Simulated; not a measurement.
Mo: response to strain

The parent structure is Mo in the bcc (W type) structure (space group Im-3m, No. 229; a = 3.161 Å; relaxed with 0.1 eV smearing). Axes: x, y, z lie along the cube axes.

Strains are applied to the cell and any free atomic positions relax; under biaxial strain the out-of-plane vector relaxes too.

All numbers come from PBE, PAW, 420 eV (without spin-orbit coupling).

Notes on the quantities. energy relative to the base: free energy F; in-plane stress: mean in-plane stress (compression positive).

| case | out-of-plane strain | energy relative to the base | in-plane stress |
|---|---|---|---|
| base | – | 0 meV/atom | – |
| biaxial strain −3.00 %, plane normal [001], relaxed out of plane | +2.35 % | +47 meV/atom | +16.4 GPa |
| biaxial strain −2.50 %, plane normal [001], relaxed out of plane | +1.91 % | +33 meV/atom | +13.6 GPa |
| biaxial strain −2.00 %, plane normal [001], relaxed out of plane | +1.49 % | +21 meV/atom | +10.7 GPa |
| biaxial strain −1.00 %, plane normal [001], relaxed out of plane | +0.72 % | +5.1 meV/atom | +5.2 GPa |
| biaxial strain −0.50 %, plane normal [001], relaxed out of plane | +0.35 % | +1.3 meV/atom | +2.6 GPa |
| biaxial strain +1.00 %, plane normal [001], relaxed out of plane | -0.68 % | +4.9 meV/atom | -4.9 GPa |
| biaxial strain +1.50 %, plane normal [001], relaxed out of plane | -1.01 % | +11 meV/atom | -7.2 GPa |
| biaxial strain +2.00 %, plane normal [001], relaxed out of plane | -1.33 % | +19 meV/atom | -9.4 GPa |
| biaxial strain +2.50 %, plane normal [001], relaxed out of plane | -1.65 % | +30 meV/atom | -11.5 GPa |

Whether these cells are dynamically stable was not tested. All final runs are without spin polarisation.
